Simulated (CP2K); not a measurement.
## Short convergence ladders for ZnNi (P4mm, 2 atoms in the cell)

```xyz
2
Lattice="2.8805 0.0000 0.0000 0.0000 2.8805 0.0000 0.0000 0.0000 2.8805" Properties=species:S:1:pos:R:3 pbc="T T T"
Zn     1.4402     1.4402     1.4902
Ni     0.0000     0.0000     0.0000
```

Base method: PBEsol, GPW, DZVP-MOLOPT-SR-GTH basis, GTH-PBE potentials (GTH_POTENTIALS) in CP2K.

Base settings: CUTOFF = 600 Ry; REL_CUTOFF = 50 Ry; SMEAR/METHOD = GAUSSIAN; SIGMA = 0.1 eV; KPOINTS/SCHEME = MONKHORST-PACK 4 4 4; GAMMA_CENTERED = T; XC_FUNCTIONAL = PBE:PBESOL; Zn/BASIS_SET = DZVP-MOLOPT-SR-GTH-q12; Zn/POTENTIAL = GTH-PBE-q12; Ni/BASIS_SET = DZVP-MOLOPT-SR-GTH-q18.

Core times come from one kind of shared machine, to one figure; runs under 30 s give none.

**The setting basis**

Level: DFT PBEsol, GPW, GTH-PBE potentials, taken from GTH_POTENTIALS for the MOLOPT-SR-GTH sets and from POTENTIAL_UZH for the MOLOPT-PBE-GTH sets.

Moved along: ADDED_MOS, Zn/BASIS_SET, Ni/BASIS_SET.

The second cell is the first with its lattice scaled by 0.98.

The mesh stays at the base's, so the ladder's end is converged at best in this setting alone.

The sets are ordered by size and need not be nested. Two families alternate, each with its own potential file, so steps between sets of equal size show the change of family, not convergence with size; follow each family by itself for that.

Only quantities that move along the ladder and can be compared are tabulated.

```tsv
basis (functions)	energy of the compressed cell less the first (meV/atom)	pressure (GPa)	largest difference of a force vector from the last step's (eV/Å)	core time / last (rough)
SZV-MOLOPT-SR-GTH-q12; SZV-MOLOPT-SR-GTH-q18 (19)	32.27	1.58	0.022	–
DZVP-MOLOPT-PBE-GTH-q12; DZVP-MOLOPT-PBE-GTH-q18 (51)	-1.66	-5.24	0.006	1.0
DZVP-MOLOPT-SR-GTH-q12; DZVP-MOLOPT-SR-GTH-q18 (51)	2.53	-4.35	0.001	0.5
TZVP-MOLOPT-PBE-GTH-q12; TZVP-MOLOPT-PBE-GTH-q18 (69)	-1.22	-5.10	0.007	0.8
TZVP-MOLOPT-SR-GTH-q12; TZVP-MOLOPT-SR-GTH-q18 (69)	1.53	-4.56	0.001	–
TZV2P-MOLOPT-PBE-GTH-q12; TZV2P-MOLOPT-PBE-GTH-q18 (83)	-1.12	-5.09	0.007	1
TZV2P-MOLOPT-SR-GTH-q12; TZV2P-MOLOPT-SR-GTH-q18 (83)	1.60	-4.55	0.000	1
```

Coarsest basis (functions) that holds the forces within 0.02 eV/Å of the last step, with all finer ones: DZVP-MOLOPT-PBE-GTH-q12; DZVP-MOLOPT-PBE-GTH-q18 (51); the step before is off by 0.022 eV/Å.

Energy of the compressed cell less the first: within each family, every set from DZVP on stays within 2 meV/atom of that family's largest set. The 2.7 meV/atom between the last two steps is the change of family, not a lack of convergence with size.

Pressure: within each family, every set from DZVP on stays within 1 GPa of that family's largest set. The 0.54 GPa between the last two steps is again the change of family.

**The setting rel cutoff**

The second cell is the first with its lattice scaled by 0.98.

The mesh stays at the base's, so the ladder's end is converged at best in this setting alone.

Only quantities that move along the ladder and can be compared are tabulated.

```csv
REL_CUTOFF,free energy less the last step's (meV/atom),energy of the compressed cell less the first (meV/atom),pressure (GPa)
30 Ry,-1.34,3.10,-4.19
40 Ry,-0.01,2.54,-4.35
50 Ry,0.00,2.53,-4.35
100 Ry,0.00,2.53,-4.35
```

Coarsest REL_CUTOFF that holds the free energy within 0.5 meV/atom of the last step, with all finer ones: 40 Ry; the step before is off by 1.3 meV/atom.

Coarsest REL_CUTOFF that holds the pressure within 0.1 GPa of the last step, with all finer ones: 40 Ry; the step before is off by 0.16 GPa.

Coarsest REL_CUTOFF that holds the energy of the compressed cell less the first within 0.2 meV/atom of the last step, with all finer ones: 40 Ry; the step before is off by 0.56 meV/atom.

The energy difference between the two cells stays within 1 meV/atom of the last step's from 30 Ry on, the total only from 40 Ry on: much of the error is common to both cells and cancels.

**The relaxed cell against the cutoff**

On ZnNi (Pm-3m, 2 atoms in the cell): atoms on their sites.

In this ladder: EXTRAPOLATION = USE_GUESS; MAX_FORCE = 0.00039; RMS_FORCE = 0.00026; EXTERNAL_PRESSURE = 0 GPa.

The mesh stays at the base's, so the ladder's end is converged at best in this setting alone.

Only quantities that move along the ladder and can be compared are tabulated.

```tsv
CUTOFF	relaxed volume (Å³/atom)	relaxation steps	core time / last (rough)
300 Ry	11.843	10	1
420 Ry	11.630	5	0.9
510 Ry	11.616	5	0.6
600 Ry	11.615	5	0.9
720 Ry	11.602	6	0.8
900 Ry	11.605	6	1
1200 Ry	11.606	6	1
```

Coarsest CUTOFF that holds the relaxed volume within 0.058 Å³/atom of the last step, with all finer ones: 420 Ry; the step before is off by 0.24 Å³/atom.

At the lowest cutoff the cell relaxes to a volume 2.0 % larger than at the highest.

On the base run: the starting cell comes from a database of computed structures (which also holds hypothetical and non-ambient phases and stackings), without a prior relaxation at this level. Its lattice was rescaled by up to half a per cent. One atom was moved a little off its site on purpose. Spin polarisation is off. Values carry the incompleteness of an atom-centred basis. The potentials were made for another functional than the one used. Without a gap this mesh is coarse (it stands for a supercell whose shortest vector is 12 Å).

Left out of this page: 2 runs of the series unsound by tests on forces, stress, charge or solver warnings; 3 runs of the series outside the window shown, repeating another row's setting, or not comparable.
